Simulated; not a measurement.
Worked example: relaxation of the atoms of ZnSnP2 (C2, 8 atoms in the cell).

Method of the run: LDA (PW92), default PAW files made with PBE (plane waves).

The change in words: one atom moved by 0.15 angstrom; relax: default → atoms; relax.f_tol: default → 0.2 eV/Å. Reference geometry:
```yaml
crystal:
  lattice:
    - [-2.83787, 2.83787, 5.69048]
    - [2.83787, -2.83787, 5.69048]
    - [2.83787, 2.83787, -5.69048]
  atoms:
    - { symbol: Zn, position: [0.75000, 0.25000, 0.50000] }
    - { symbol: Zn, position: [0.00000, 0.00000, 0.00000] }
    - { symbol: Sn, position: [0.25000, 0.75000, 0.50000] }
    - { symbol: Sn, position: [0.50000, 0.50000, 0.00000] }
    - { symbol: P, position: [0.37500, 0.35362, 0.47862] }
    - { symbol: P, position: [0.64638, 0.12500, 0.02138] }
    - { symbol: P, position: [0.87500, 0.89638, 0.52138] }
    - { symbol: P, position: [0.10362, 0.62500, 0.97862] }
```

Reference input (self-consistent single point, DFT, LDA (PW92), plane waves, default PAW files made with PBE): basis.ecutwfc = 420 eV; kpoints.mp_grid.grid = 6 6 6; hamiltonian.xc = lda; hamiltonian.pseudopotentials = {kind: paw} (the program's default PAW files); scf.occupations.method = fermi_dirac; scf.occupations.width = 0.02 eV. This run's input differs from it in these lines:

```diff
@@ -7,3 +7,3 @@
   atoms:
-    - { symbol: Zn, position_ang: [-0.000000, 2.837869, 2.845241] }
+    - { symbol: Zn, position_ang: [0.000000, 2.837869, 2.995242] }
     - { symbol: Zn, position_ang: [0.000000, 0.000000, 0.000000] }
@@ -24,2 +24,4 @@
   occupations: { method: fermi_dirac, width: 0.02 eV }
+relax:
+  f_tol: 0.2
 output:
```

Output (repeated stretches shortened):

```
   [... SCF lines of the steps left out ...]
relax step   1: F+E_penalty+E_count = -21156.68575200 eV  Δ(F+E_penalty+E_count) = +0.000e0 eV  max|allowed force component| = 9.513e-1 eV/Å  Δτ_max = 0.0000 Å  (6 SCF iters, dr2 threshold 1.00e-4 eV, accepted)
relax step   2: F+E_penalty+E_count = -21156.73374678 eV  Δ(F+E_penalty+E_count) = -4.799e-2 eV  max|allowed force component| = 4.487e-1 eV/Å  Δτ_max = 0.0405 Å  (5 SCF iters, dr2 threshold 5.66e-5 eV, accepted)
relax step   3: F+E_penalty+E_count = -21156.75655430 eV  Δ(F+E_penalty+E_count) = -2.281e-2 eV  max|allowed force component| = 1.587e-1 eV/Å  Δτ_max = 0.0544 Å  (7 SCF iters, accepted)
the relaxation is at rest under the 2 symmetry operations that the run kept from its start: a minimum is not shown …
Free energy (F): -21156.756554 eV
Internal energy: -21156.756554 eV  (E = F + TS)
E sigma→0 (E₀):  -21156.756554 eV
Entropy (-TS):   -0.000000 eV (-0.000 meV/atom)
Fermi energy:    7.145612 eV
--- Forces (eV/Å), atoms counted from 1 ---
  atom   1  Zn     0.00000000     0.00000000    -0.15865541
  atom   2  Zn     0.00000000     0.00000000    -0.00201290
  atom   3  Sn     0.00000000     0.00000000     0.14703875
  atom   4  Sn     0.00000000     0.00000000    -0.07943660
  atom   5  P     -0.01595446     0.00783121     0.01207597
  atom   6  P     -0.02584968    -0.07144287     0.03445679
   [... lines left out ...]
    - { symbol: P, position: [0.3777576078267252, 0.350975931677568, 0.4756693055414717] }
    - { symbol: P, position: [0.649831542189346, 0.12543771173913343, 0.02255224272363232] }
    - { symbol: P, position: [0.8753066261360964, 0.9020883022852535, 0.5243306944585283] }
    - { symbol: P, position: [0.10288546901550127, 0.6272792994657136, 0.9774477572763677] }
```

The run converged. 

Summary of the result:
```
Item                                                      Value
-----------------------------------------------  --------------
Free energy E − TS (on the zero of these files)  -21156.7566 eV
Gap on the k-point mesh                                 0.54 eV
Pressure                                              -3.78 GPa
Largest force (vector length)                        0.159 eV/Å
Relaxation steps                                              3
```

The starting cell comes from a database of computed structures (which also holds hypothetical and non-ambient phases and stackings), without a prior relaxation at this level. Its lattice was rescaled by up to half a per cent. For this run, on top of that: one atom moved by 0.15 angstrom. The program's pressure includes its estimate of the finite-basis (Pulay) stress.

Cost on one core of a shared machine: roughly 3 min.

Keys are those of the program.
